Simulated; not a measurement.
Consider NbN in the rock salt structure (space group Fm-3m, No. 225; a = 4.4119 Å; relaxed with 0.1 eV smearing). Axes: x, y, z lie along the cube axes.

Computed with r2SCAN (PAW, without spin-orbit coupling).

One thing is altered: the cell is compressed by 3.38 % along y with no lateral relaxation, atoms relaxed at fixed cell.

Problem. Predict the stress tensor and what it implies for the stiffness.

Solution. Stress of the strained cell less that of the base (GPa, compression positive):
```
    5.2     0.0     0.0
    0.0    28.3     0.0
    0.0     0.0     5.2
```

With tension positive, σ_ii/ε with ε = -0.0338 gives secant stiffness values (nonlinear terms included at this strain): C22 ≈ 840 GPa, C12 ≈ 160 GPa and C23 ≈ 160 GPa.

As a check, the harmonic strain energy ½ V₀ σ:ε is 32 meV/atom; the computed energy rise is 30 meV/atom.

Each relaxation kept the symmetry of its starting cell; stability was not tested.
